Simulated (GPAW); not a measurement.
Band structure of a (100) slab of KZnF3 (cut from a parent of space group no. 221; 10 atoms in the cell).

```
KZnF3
1.0
    4.03083     0.00000     0.00000
    0.00000     4.03083     0.00000
    0.00000     0.00000    18.07110
K Zn F
2 2 6
Direct
  0.00000   0.00000   0.44401
  0.00000   0.00000   0.66798
  0.50000   0.50000   0.33202
  0.50000   0.50000   0.55599
  0.50000   0.50000   0.44401
  0.00000   0.50000   0.33202
  0.50000   0.00000   0.33202
  0.50000   0.50000   0.66798
  0.00000   0.50000   0.55599
  0.50000   0.00000   0.55599
```

Method of the run: PBE, GPAW PAW datasets PBE (gpaw-data 1.0.1) (plane waves; GPAW 25.7.0).

Settings: mode = pw; ecut = 950 eV; xc = PBE; kpts = 4 4 1; mesh shift (steps) = 0 0 0; occupations.name = methfessel-paxton; occupations.width = 0.2 eV; occupations.order = 0; nbands = -4; convergence.bands = -2; symmetry.symmorphic = false; symmetry.tolerance = 0.0005; maxiter = 100; bandpath_npoints = 40.

The starting cell comes from a database of computed structures (which also holds hypothetical and non-ambient phases and stackings), without a prior relaxation at this level. The slab is cut from that crystal, and its faces are unrelaxed. Its lattice was rescaled in the plane by a random factor within 2.5 % of one. Spin polarisation is off, though cut faces can carry moments; a gap of a slab can lie between surface states. The two faces of this cut differ, and no dipole correction was used.

Task: Predict the gap along the standard path and the places of the band edges.

Result: The gap along the path is 2.86 eV, from M to Γ; the smallest direct gap on it is 4.32 eV.

Levels in eV from the top of the valence band on the SCF mesh, bands 39 to 46:
```json
[
 {"point": "M", "39": "-1.52", "40": "-0.52", "41": "-0.47", "42": "0.00", "43": "6.26", "44": "7.79", "45": "7.79", "46": "8.07"},
 {"point": "Γ", "39": "-2.03", "40": "-1.55", "41": "-1.46", "42": "-1.46", "43": "2.86", "44": "4.07", "45": "5.09", "46": "5.95"},
 {"point": "X", "39": "-1.73", "40": "-1.59", "41": "-1.59", "42": "-0.36", "43": "5.00", "44": "6.29", "45": "6.48", "46": "7.21"}
]
```
